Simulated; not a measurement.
Structures of equal composition on the (110) surface of 3C silicon carbide: Cl on a one-bond Si at depth 0.0 Å, H on the other 3 dangling bonds; Cl on a one-bond C at depth 0.0 Å, H on the other 3 dangling bonds. The slabs share one bottom face, and each structure is named by its start. These are constructed structures in small cells; real faces may alloy, dewet or reconstruct in larger ones, and not all known structures of the face are among them. Each slab is a 2x1 cell with one Cl on top, so there is one Cl per two 1x1 cells. Slabs of about 14 Å with all that they carry, Fermi-Dirac smearing of 0.025 eV. Bottom of the slabs: built like the top, H on every dangling bond, free. Relaxed from the named starts with such symmetry as they have, on meshes of like density; energies extrapolated to zero smearing; no spin-orbit coupling, no U. Spin-polarised runs, if any, are marked in brackets, and their order is one that fits the cell; the others ran without spin. Where a second, spin-polarised start was run, the lower counts.

Host crystal: 3C silicon carbide, with a band gap (PBE, scalar-relativistic without spin-orbit coupling).

Level of theory: PBE (plane waves to 420 eV, PAW).

Task: Put the candidates in order of energy per 1x1 cell, lowest first, for PBE.

Result: Cl on a one-bond Si at depth 0.0 Å, H on the other 3 dangling bonds (0.000 eV), Cl on a one-bond C at depth 0.0 Å, H on the other 3 dangling bonds (1.091 eV)
